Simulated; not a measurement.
Cell and atoms of amorphous Al₄₈O₃₆N₂₄:

```yaml
crystal:
  lattice:
    - [10.55719, 0.00000, 0.00000]
    - [0.00000, 10.55719, 0.00000]
    - [0.00000, 0.00000, 10.55719]
  atoms:
    - { symbol: Al, position: [0.76146, 0.70003, 0.19593] }
    - { symbol: Al, position: [0.53148, 0.22743, 0.74138] }
    - { symbol: Al, position: [0.32008, 0.67587, 0.24973] }
    - { symbol: Al, position: [0.04547, 0.06755, 0.83213] }
    - { symbol: Al, position: [0.10567, 0.84284, 0.29485] }
    - { symbol: Al, position: [0.07133, 0.31832, 0.46784] }
    - { symbol: Al, position: [0.50100, 0.20896, 0.31575] }
    - { symbol: Al, position: [0.04622, 0.55918, 0.25164] }
    - { symbol: Al, position: [0.36942, 0.34701, 0.50252] }
    - { symbol: Al, position: [0.42554, 0.64969, 0.58231] }
    - { symbol: Al, position: [0.99472, 0.76251, 0.97691] }
    - { symbol: Al, position: [0.22987, 0.86985, 0.02701] }
    - { symbol: Al, position: [0.72321, 0.00216, 0.74982] }
    - { symbol: Al, position: [0.16351, 0.33680, 0.78663] }
    - { symbol: Al, position: [0.83821, 0.46206, 0.35517] }
    - { symbol: Al, position: [0.69342, 0.75904, 0.93318] }
    - { symbol: Al, position: [0.69648, 0.98970, 0.25476] }
    - { symbol: Al, position: [0.73346, 0.13203, 0.52172] }
    - { symbol: Al, position: [0.20684, 0.65291, 0.79412] }
    - { symbol: Al, position: [0.47602, 0.04317, 0.55872] }
    - { symbol: Al, position: [0.67474, 0.45275, 0.87181] }
    - { symbol: Al, position: [0.50984, 0.56686, 0.06474] }
    - { symbol: Al, position: [0.36101, 0.96768, 0.29114] }
    - { symbol: Al, position: [0.18472, 0.64013, 0.50743] }
    - { symbol: Al, position: [0.93042, 0.17914, 0.25805] }
    - { symbol: Al, position: [0.57098, 0.51291, 0.33739] }
    - { symbol: Al, position: [0.43347, 0.29874, 0.00218] }
    - { symbol: Al, position: [0.41675, 0.48386, 0.77837] }
    - { symbol: Al, position: [0.14969, 0.18168, 0.04722] }
    - { symbol: Al, position: [0.22615, 0.47382, 0.02492] }
    - { symbol: Al, position: [0.67256, 0.70638, 0.68830] }
    - { symbol: Al, position: [0.86261, 0.97738, 0.01674] }
    - { symbol: Al, position: [0.55683, 0.79301, 0.40245] }
    - { symbol: Al, position: [0.59271, 0.10165, 0.00956] }
    - { symbol: Al, position: [0.98680, 0.01366, 0.49486] }
    - { symbol: Al, position: [0.95373, 0.47279, 0.96726] }
    - { symbol: Al, position: [0.24413, 0.91874, 0.55732] }
    - { symbol: Al, position: [0.45071, 0.84999, 0.77931] }
    - { symbol: Al, position: [0.32700, 0.05856, 0.85115] }
    - { symbol: Al, position: [0.70852, 0.37101, 0.13204] }
    - { symbol: Al, position: [0.91932, 0.31287, 0.68007] }
    - { symbol: Al, position: [0.93541, 0.60563, 0.70548] }
    - { symbol: Al, position: [0.82275, 0.82713, 0.47386] }
    - { symbol: Al, position: [0.47314, 0.86696, 0.06849] }
    - { symbol: Al, position: [0.70046, 0.42767, 0.59916] }
    - { symbol: Al, position: [0.97723, 0.83924, 0.69521] }
    - { symbol: Al, position: [0.19411, 0.14724, 0.33594] }
    - { symbol: Al, position: [0.85531, 0.22165, 0.91161] }
    - { symbol: O, position: [0.97118, 0.86868, 0.39704] }
    - { symbol: O, position: [0.16545, 0.74486, 0.92861] }
    - { symbol: O, position: [0.47610, 0.94000, 0.41445] }
    - { symbol: O, position: [0.07853, 0.34742, 0.63062] }
    - { symbol: O, position: [0.35683, 0.13235, 0.25341] }
    - { symbol: O, position: [0.22784, 0.29315, 0.42210] }
    - { symbol: O, position: [0.70235, 0.61626, 0.84043] }
    - { symbol: O, position: [0.47317, 0.37742, 0.35725] }
    - { symbol: O, position: [0.84460, 0.04810, 0.18521] }
    - { symbol: O, position: [0.40591, 0.33363, 0.67901] }
    - { symbol: O, position: [0.80226, 0.28466, 0.54978] }
    - { symbol: O, position: [0.91163, 0.16133, 0.75385] }
    - { symbol: O, position: [0.30170, 0.76240, 0.52656] }
    - { symbol: O, position: [0.56137, 0.75672, 0.56429] }
    - { symbol: O, position: [0.57021, 0.25927, 0.12504] }
    - { symbol: O, position: [0.08629, 0.95436, 0.62406] }
    - { symbol: O, position: [0.82837, 0.32259, 0.24639] }
    - { symbol: O, position: [0.98520, 0.13889, 0.98713] }
    - { symbol: O, position: [0.84843, 0.46767, 0.68488] }
    - { symbol: O, position: [0.18571, 0.16467, 0.78980] }
    - { symbol: O, position: [0.00542, 0.35459, 0.85585] }
    - { symbol: O, position: [0.88274, 0.60539, 0.26434] }
    - { symbol: O, position: [0.95233, 0.61942, 0.87741] }
    - { symbol: O, position: [0.37879, 0.68608, 0.75139] }
    - { symbol: O, position: [0.43814, 0.18562, 0.48032] }
    - { symbol: O, position: [0.54895, 0.54206, 0.65995] }
    - { symbol: O, position: [0.65849, 0.12487, 0.36179] }
    - { symbol: O, position: [0.09275, 0.17883, 0.20177] }
    - { symbol: O, position: [0.07579, 0.84782, 0.12438] }
    - { symbol: O, position: [0.46660, 0.65566, 0.34815] }
    - { symbol: O, position: [0.34791, 0.56570, 0.12148] }
    - { symbol: O, position: [0.65840, 0.33990, 0.74705] }
    - { symbol: O, position: [0.00697, 0.45100, 0.38918] }
    - { symbol: O, position: [0.55824, 0.72497, 0.03374] }
    - { symbol: O, position: [0.19681, 0.03348, 0.97864] }
    - { symbol: O, position: [0.31440, 0.52102, 0.53375] }
    - { symbol: N, position: [0.82168, 0.79332, 0.05000] }
    - { symbol: N, position: [0.82363, 0.98402, 0.56645] }
    - { symbol: N, position: [0.74360, 0.07980, 0.92278] }
    - { symbol: N, position: [0.24497, 0.48765, 0.83785] }
    - { symbol: N, position: [0.79532, 0.37931, 0.97976] }
    - { symbol: N, position: [0.33653, 0.83573, 0.17865] }
    - { symbol: N, position: [0.16064, 0.66931, 0.33019] }
    - { symbol: N, position: [0.64502, 0.53364, 0.17664] }
    - { symbol: N, position: [0.38266, 0.90184, 0.92722] }
    - { symbol: N, position: [0.96359, 0.90907, 0.85928] }
    - { symbol: N, position: [0.47013, 0.16455, 0.89440] }
    - { symbol: N, position: [0.70111, 0.50547, 0.44691] }
    - { symbol: N, position: [0.26537, 0.30575, 0.02887] }
    - { symbol: N, position: [0.09161, 0.67638, 0.65880] }
    - { symbol: N, position: [0.36337, 0.97603, 0.67680] }
    - { symbol: N, position: [0.00366, 0.16564, 0.41920] }
    - { symbol: N, position: [0.20685, 0.97222, 0.38488] }
    - { symbol: N, position: [0.57135, 0.98787, 0.13743] }
    - { symbol: N, position: [0.50660, 0.45094, 0.93301] }
    - { symbol: N, position: [0.83999, 0.73187, 0.62592] }
    - { symbol: N, position: [0.71175, 0.81999, 0.32825] }
    - { symbol: N, position: [0.63323, 0.85007, 0.79272] }
    - { symbol: N, position: [0.61289, 0.10221, 0.64866] }
    - { symbol: N, position: [0.06877, 0.50963, 0.09042] }
```

Methods: PBE, scalar-relativistic without spin-orbit coupling; r2SCAN, scalar-relativistic without spin-orbit coupling. Neutral PBE cell, which sets geometry, pressure and energy: sampling: the zone centre alone for the relaxation, then a 2×2×2 Γ-centred mesh for pressure and energy; Fermi-Dirac width 0.02 eV; no spin polarisation.

The cell was made by melting and quenching with the CHGNet potential and then relaxed with DFT. O and N atoms were pushed apart during the dynamics, to hinder bonds among them. The hot cell started wider than the set density and was brought back towards it in steps. It is the lowest in DFT energy of 2 quenches. It is a model cell: composition and starting density were chosen by hand, and all elements were melted together. No dispersion term was used. A short ab initio anneal came between quench and relaxation. The quench was far faster than any real one, so the model tends to hold more defects than a real film. Values belong to this one cell and scatter from quench to quench. The volume was free in the relaxation, at fixed shape.

Question: Give the pressure and the spacing of the highest filled and lowest empty levels.

Answer: 
```json
{
  "Pressure on a 2×2×2 Γ-centred mesh": "0.4 kbar",
  "Largest force and stress component on that mesh (the relaxation ran on the zone centre alone)": "0.04 eV/Å and 1.6 GPa",
  "Level gap on a 2×2×2 Γ-centred mesh (PBE)": "2.41 eV",
  "Level gap at the zone centre (PBE)": "2.42 eV",
  "Level gap at the zone centre (r2SCAN)": "2.95 eV",
  "Distance between the nearest levels spread over more than a fifth of the atoms or a third of the atoms of their main element (six at least) (PBE, zone centre)": "3.06 eV"
}
```

Question: At PBE and the zone centre, how localised are the states just below and above the Fermi level (participation number: the atoms over which a state spreads)?

Answer: The highest filled state is spread over 3.0 atoms' worth, largest on N97, with weights by element (charge in smoothed Voronoi cells) N 0.77, Al 0.12, O 0.10. The lowest empty state is spread over 98.4 atoms' worth, largest on Al24, with weights by element (charge in smoothed Voronoi cells) Al 0.44, O 0.33, N 0.22.

At PBE the levels at the filled edge of the gap are localised (band-tail or defect states), and the nearest spread-out levels lie 3.1 eV apart at the zone centre.

Bonds are counted up to Al-Al 2.66 Å, Al-O 2.34 Å, Al-N 2.34 Å, O-O 1.58 Å, O-N 1.64 Å, N-N 1.70 Å. Two cations that share two anions don't count as bonded, nor two that share one unless they lie closer than Al-Al 2.59 Å.

Added carriers, by PBE, scalar-relativistic without spin-orbit coupling on the zone centre alone. Charged cells keep the cell fixed and stand in a uniform background, with no image correction, at a width of 0.01 eV; where the count is odd the moment is locked at 1 μB, unless the neutral cell bore moments. Each starts from the undistorted neutral geometry alone. PBE's self-interaction favours spread-out carriers, so it can miss traps that a hybrid finds.

Question: What happens at PBE when the cell takes an extra electron and the atoms relax?

Answer: Relaxation lowers the charged cell by 0.01 eV. The largest moves are Al24 0.01 Å, O56 0.01 Å, O82 0.01 Å, Al45 0.01 Å. The level that holds the added charge spreads over 97.7 atoms' worth, most on Al24 (weight 0.02): a carrier spread over the cell. No bond crosses its cut-off with a change of over 0.15 Å (metal-metal contacts aside). Made neutral again at that geometry, the cell lies +0.01 eV from the neutral start.

Question: What happens at PBE when the cell takes a hole and the atoms relax?

Answer: Relaxation lowers the charged cell by 0.29 eV. The largest moves are O83 0.22 Å, Al41 0.17 Å, Al4 0.16 Å, O68 0.14 Å. The level that was emptied spreads over 2.7 atoms' worth, most on N97 (weight 0.60): a localised (trapped) carrier, which neighbours of that atom can share. Bonds broken: Al4-O83, Al41-O69. Made neutral again at that geometry, the cell lies +0.63 eV from the neutral start.
